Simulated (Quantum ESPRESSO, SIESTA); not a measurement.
A SIESTA input for a self-consistent single point of Tc (P-1, 2 atoms in the cell) (DFT, GGA PBE, numerical atomic orbitals DZP, PseudoDojo PBE standard norm-conserving potentials (rewritten from UPF to PSML)):

```
# files in the folder: Tc.psml (PseudoDojo PBE standard)
SystemName  Tc
SystemLabel siesta

NumberOfAtoms                2
NumberOfSpecies              1
%block ChemicalSpeciesLabel
  1 43 Tc
%endblock ChemicalSpeciesLabel
LatticeConstant              1.0 Ang
%block LatticeVectors
     2.736580000    0.000000000    0.000000000
    -1.368290000    2.369948000    0.000000000
     0.000000000    0.000000000    4.394900000
%endblock LatticeVectors
AtomicCoordinatesFormat      Fractional
%block AtomicCoordinatesAndAtomicSpecies
     0.331682000    0.665489000    0.252487000  1
     0.668318000    0.334511000    0.747513000  1
%endblock AtomicCoordinatesAndAtomicSpecies

XC.functional                GGA
XC.authors                   PBE
PAO.BasisSize                DZP
PAO.EnergyShift              0.005 Ry
MeshCutoff                   300 Ry
%block kgrid.MonkhorstPack
   10   0   0  0.0
    0  10   0  0.0
    0   0   6  0.0
%endblock kgrid.MonkhorstPack
OccupationFunction           FD
ElectronicTemperature        100.0 meV

MaxSCFIterations             150
SCF.Mixer.Method             Broyden
SCF.Mixer.Weight             0.25
SCF.Mixer.History            6
SCF.DM.Tolerance             1.0E-05
Diag.ParallelOverK           true
WriteForces                  true
```

Question: Translate this input to Quantum ESPRESSO.

Answer: One input that does it (others would too):

```fortran
&CONTROL
  calculation = 'scf',
  prefix = 'run',
  outdir = './tmp/',
  pseudo_dir = './',
  tprnfor = .true.,
  tstress = .true.,
/
&SYSTEM
  ibrav = 0,
  nat = 2,
  ntyp = 1,
  ecutwfc = 60,
  occupations = 'smearing',
  smearing = 'fermi-dirac',
  degauss = 0.0073499,
/
&ELECTRONS
  conv_thr = 1.0e-11,
/
ATOMIC_SPECIES
Tc    97.9072  Tc_ONCV_PBE-1.0.oncvpsp.upf
ATOMIC_POSITIONS {alat}
Tc   -0.0010625000    0.5763304287    0.4054897413
Tc    0.5010625000    0.2896950484    1.2004929086
K_POINTS {automatic}
10 10 6  0 0 0
CELL_PARAMETERS {angstrom}
   2.7365800000     0.0000000000     0.0000000000
  -1.3682900000     2.3699480000     0.0000000000
   0.0000000000     0.0000000000     4.3949000000
```

Basis, cutoffs, solver keys and any potentials are the target program's own. This input uses DFT, PBE, plane waves, SSSP 1.1.2 efficiency (PBE) pseudopotentials.

The starting cell comes from a database of computed structures (which also holds hypothetical and non-ambient phases and stackings), without a prior relaxation at this level. Its atoms were displaced at random from the sites of space group no. 194.
